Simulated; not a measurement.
Start of a relaxation of (In,Ga)2O3 alloy cell Ga3In5O12 (bixbyite start), prepared with a machine-learned potential:

```yaml
crystal:
  lattice:
    - [9.96225, 0.00588, 0.00023]
    - [0.00588, 9.95916, 0.00904]
    - [0.00023, 0.00904, 9.96870]
  atoms:
    - { symbol: Ga, position: [0.74633, 0.24983, 0.24933] }
    - { symbol: In, position: [0.25011, 0.75061, 0.74269] }
    - { symbol: Ga, position: [0.25684, 0.25468, 0.25258] }
    - { symbol: In, position: [0.74619, 0.74832, 0.74659] }
    - { symbol: Ga, position: [0.25685, 0.74877, 0.25621] }
    - { symbol: In, position: [0.74786, 0.24946, 0.75063] }
    - { symbol: In, position: [0.24814, 0.25679, 0.74764] }
    - { symbol: In, position: [0.74552, 0.74373, 0.25009] }
    - { symbol: Ga, position: [0.00461, 0.25492, 0.45752] }
    - { symbol: In, position: [0.49502, 0.74424, 0.97816] }
    - { symbol: Ga, position: [0.05184, 0.49412, 0.25249] }
    - { symbol: In, position: [0.52249, 0.00078, 0.74987] }
    - { symbol: In, position: [0.46511, 0.50035, 0.75041] }
    - { symbol: In, position: [0.96910, 0.00493, 0.24823] }
    - { symbol: Ga, position: [0.24560, 0.03718, 0.49067] }
    - { symbol: In, position: [0.75361, 0.52105, 0.00799] }
    - { symbol: In, position: [0.76017, 0.46708, 0.48809] }
    - { symbol: In, position: [0.24779, 0.97071, 0.00882] }
    - { symbol: In, position: [0.01068, 0.73715, 0.03638] }
    - { symbol: In, position: [0.49578, 0.25363, 0.52215] }
    - { symbol: In, position: [0.02867, 0.00681, 0.74228] }
    - { symbol: Ga, position: [0.52193, 0.50015, 0.26006] }
    - { symbol: Ga, position: [0.26068, 0.46487, 0.00971] }
    - { symbol: In, position: [0.74012, 0.97102, 0.49162] }
    - { symbol: Ga, position: [0.46086, 0.00208, 0.25546] }
    - { symbol: In, position: [0.97745, 0.49895, 0.74426] }
    - { symbol: In, position: [0.73574, 0.03431, 0.00972] }
    - { symbol: Ga, position: [0.25674, 0.53516, 0.48800] }
    - { symbol: Ga, position: [0.49777, 0.25189, 0.04619] }
    - { symbol: In, position: [0.00687, 0.75238, 0.52137] }
    - { symbol: Ga, position: [0.49236, 0.75406, 0.46336] }
    - { symbol: In, position: [0.00365, 0.25369, 0.97791] }
    - { symbol: O, position: [0.33921, 0.61250, 0.89513] }
    - { symbol: O, position: [0.84086, 0.13477, 0.38960] }
    - { symbol: O, position: [0.12741, 0.34549, 0.12947] }
    - { symbol: O, position: [0.59572, 0.84154, 0.60954] }
    - { symbol: O, position: [0.87827, 0.16369, 0.12643] }
    - { symbol: O, position: [0.39090, 0.65726, 0.60196] }
    - { symbol: O, position: [0.59217, 0.15953, 0.89430] }
    - { symbol: O, position: [0.12029, 0.65155, 0.36878] }
    - { symbol: O, position: [0.39017, 0.34590, 0.90276] }
    - { symbol: O, position: [0.88564, 0.84938, 0.37630] }
    - { symbol: O, position: [0.12216, 0.12339, 0.34402] }
    - { symbol: O, position: [0.61933, 0.60489, 0.85240] }
    - { symbol: O, position: [0.90275, 0.38381, 0.33476] }
    - { symbol: O, position: [0.37531, 0.88902, 0.85280] }
    - { symbol: O, position: [0.34229, 0.39173, 0.60234] }
    - { symbol: O, position: [0.84638, 0.87673, 0.10699] }
    - { symbol: O, position: [0.10712, 0.16225, 0.60045] }
    - { symbol: O, position: [0.59990, 0.63003, 0.13070] }
    - { symbol: O, position: [0.39122, 0.38889, 0.16633] }
    - { symbol: O, position: [0.87549, 0.89325, 0.64774] }
    - { symbol: O, position: [0.61321, 0.35162, 0.36496] }
    - { symbol: O, position: [0.10605, 0.84697, 0.87864] }
    - { symbol: O, position: [0.90164, 0.34031, 0.60696] }
    - { symbol: O, position: [0.39279, 0.84957, 0.13682] }
    - { symbol: O, position: [0.38115, 0.14892, 0.37440] }
    - { symbol: O, position: [0.89215, 0.64959, 0.88106] }
    - { symbol: O, position: [0.60667, 0.11051, 0.17525] }
    - { symbol: O, position: [0.13184, 0.60096, 0.63400] }
    - { symbol: O, position: [0.38145, 0.61310, 0.34363] }
    - { symbol: O, position: [0.87494, 0.10626, 0.85277] }
    - { symbol: O, position: [0.59882, 0.88749, 0.34237] }
    - { symbol: O, position: [0.13061, 0.40449, 0.86247] }
    - { symbol: O, position: [0.16755, 0.38779, 0.38749] }
    - { symbol: O, position: [0.64737, 0.87841, 0.89201] }
    - { symbol: O, position: [0.15661, 0.89363, 0.59801] }
    - { symbol: O, position: [0.65731, 0.35860, 0.10699] }
    - { symbol: O, position: [0.12634, 0.87676, 0.16776] }
    - { symbol: O, position: [0.62065, 0.39294, 0.64710] }
    - { symbol: O, position: [0.89716, 0.59592, 0.16503] }
    - { symbol: O, position: [0.36730, 0.10508, 0.64060] }
    - { symbol: O, position: [0.34793, 0.12840, 0.11676] }
    - { symbol: O, position: [0.85223, 0.62049, 0.60343] }
    - { symbol: O, position: [0.33853, 0.88429, 0.39246] }
    - { symbol: O, position: [0.85288, 0.37902, 0.88537] }
    - { symbol: O, position: [0.15235, 0.12218, 0.88835] }
    - { symbol: O, position: [0.63767, 0.62082, 0.39705] }
    - { symbol: O, position: [0.17589, 0.60618, 0.11813] }
    - { symbol: O, position: [0.64585, 0.12042, 0.61084] }
```

Calculation: PBE (plane waves to 420 eV, PAW). No spin–orbit coupling. Its k-point mesh 2×2×2 shifted by 0.5, 0.5, 0.5, Fermi–Dirac width 0.01 eV.

Held fixed: nothing of the cell; free forces relaxed under 0.03 eV/Å.

Problem. What does it relax into, and how much energy is released?

Solution. The energy falls by 0.139 eV, and the end has space group P1.

```yaml
crystal:
  lattice:
    - [9.97044, 0.03048, 0.01119]
    - [0.03049, 9.95000, 0.04559]
    - [0.01119, 0.04560, 9.97983]
  atoms:
    - { symbol: Ga, position: [0.74432, 0.24745, 0.24878] }
    - { symbol: In, position: [0.25052, 0.75086, 0.74267] }
    - { symbol: Ga, position: [0.25648, 0.25660, 0.25415] }
    - { symbol: In, position: [0.74758, 0.74783, 0.74742] }
    - { symbol: Ga, position: [0.25674, 0.75018, 0.25478] }
    - { symbol: In, position: [0.74768, 0.24859, 0.75055] }
    - { symbol: In, position: [0.24798, 0.25614, 0.74818] }
    - { symbol: In, position: [0.74580, 0.74423, 0.25076] }
    - { symbol: Ga, position: [0.00255, 0.25386, 0.45658] }
    - { symbol: In, position: [0.49491, 0.74262, 0.97507] }
    - { symbol: Ga, position: [0.05354, 0.49566, 0.25161] }
    - { symbol: In, position: [0.52506, 0.99965, 0.75007] }
    - { symbol: In, position: [0.46397, 0.49970, 0.75034] }
    - { symbol: In, position: [0.96777, 0.00501, 0.25084] }
    - { symbol: Ga, position: [0.24584, 0.04042, 0.49251] }
    - { symbol: In, position: [0.75425, 0.52308, 0.00685] }
    - { symbol: In, position: [0.75934, 0.46382, 0.48909] }
    - { symbol: In, position: [0.24957, 0.96884, 0.00747] }
    - { symbol: In, position: [0.00889, 0.73966, 0.03832] }
    - { symbol: In, position: [0.49540, 0.25386, 0.52457] }
    - { symbol: In, position: [0.03086, 0.00545, 0.74350] }
    - { symbol: Ga, position: [0.52747, 0.49918, 0.25583] }
    - { symbol: Ga, position: [0.25831, 0.46247, 0.00837] }
    - { symbol: In, position: [0.73945, 0.96811, 0.49331] }
    - { symbol: Ga, position: [0.45563, 0.00182, 0.25560] }
    - { symbol: In, position: [0.97415, 0.49839, 0.74400] }
    - { symbol: In, position: [0.73782, 0.03516, 0.00803] }
    - { symbol: Ga, position: [0.25613, 0.53900, 0.48906] }
    - { symbol: Ga, position: [0.49803, 0.25055, 0.04836] }
    - { symbol: In, position: [0.00628, 0.75247, 0.52442] }
    - { symbol: Ga, position: [0.49437, 0.75197, 0.46040] }
    - { symbol: In, position: [0.00307, 0.25359, 0.97602] }
    - { symbol: O, position: [0.33791, 0.60989, 0.89451] }
    - { symbol: O, position: [0.83859, 0.13222, 0.38920] }
    - { symbol: O, position: [0.12886, 0.34486, 0.12575] }
    - { symbol: O, position: [0.59723, 0.83848, 0.60816] }
    - { symbol: O, position: [0.87814, 0.16327, 0.12519] }
    - { symbol: O, position: [0.38927, 0.65856, 0.59904] }
    - { symbol: O, position: [0.59368, 0.16010, 0.89572] }
    - { symbol: O, position: [0.12388, 0.65511, 0.37236] }
    - { symbol: O, position: [0.38877, 0.34337, 0.90423] }
    - { symbol: O, position: [0.88470, 0.84813, 0.37862] }
    - { symbol: O, position: [0.11908, 0.12637, 0.34281] }
    - { symbol: O, position: [0.61765, 0.60497, 0.84979] }
    - { symbol: O, position: [0.90543, 0.38401, 0.33579] }
    - { symbol: O, position: [0.37750, 0.88732, 0.85066] }
    - { symbol: O, position: [0.34109, 0.39333, 0.60333] }
    - { symbol: O, position: [0.84516, 0.87866, 0.10950] }
    - { symbol: O, position: [0.10914, 0.16319, 0.59919] }
    - { symbol: O, position: [0.60375, 0.63322, 0.12795] }
    - { symbol: O, position: [0.39292, 0.38802, 0.16683] }
    - { symbol: O, position: [0.87812, 0.89231, 0.64953] }
    - { symbol: O, position: [0.61456, 0.34851, 0.36787] }
    - { symbol: O, position: [0.10827, 0.84512, 0.88023] }
    - { symbol: O, position: [0.89984, 0.33761, 0.60674] }
    - { symbol: O, position: [0.39136, 0.84623, 0.13304] }
    - { symbol: O, position: [0.37945, 0.15363, 0.37779] }
    - { symbol: O, position: [0.89242, 0.65086, 0.88329] }
    - { symbol: O, position: [0.60449, 0.11195, 0.17385] }
    - { symbol: O, position: [0.12939, 0.60340, 0.63744] }
    - { symbol: O, position: [0.38618, 0.61623, 0.34075] }
    - { symbol: O, position: [0.87752, 0.10719, 0.85127] }
    - { symbol: O, position: [0.59637, 0.88707, 0.34148] }
    - { symbol: O, position: [0.12783, 0.40245, 0.85972] }
    - { symbol: O, position: [0.17114, 0.39253, 0.38451] }
    - { symbol: O, position: [0.64924, 0.87933, 0.89196] }
    - { symbol: O, position: [0.15765, 0.89523, 0.59805] }
    - { symbol: O, position: [0.65650, 0.36397, 0.11150] }
    - { symbol: O, position: [0.12419, 0.87923, 0.16637] }
    - { symbol: O, position: [0.61847, 0.39121, 0.64845] }
    - { symbol: O, position: [0.89785, 0.59680, 0.16524] }
    - { symbol: O, position: [0.36948, 0.10636, 0.64346] }
    - { symbol: O, position: [0.34589, 0.12433, 0.12104] }
    - { symbol: O, position: [0.85046, 0.61797, 0.60365] }
    - { symbol: O, position: [0.33582, 0.89024, 0.38746] }
    - { symbol: O, position: [0.85019, 0.37938, 0.88504] }
    - { symbol: O, position: [0.15266, 0.12044, 0.88895] }
    - { symbol: O, position: [0.64086, 0.61759, 0.39412] }
    - { symbol: O, position: [0.17445, 0.60535, 0.11924] }
    - { symbol: O, position: [0.64681, 0.11818, 0.61183] }
```
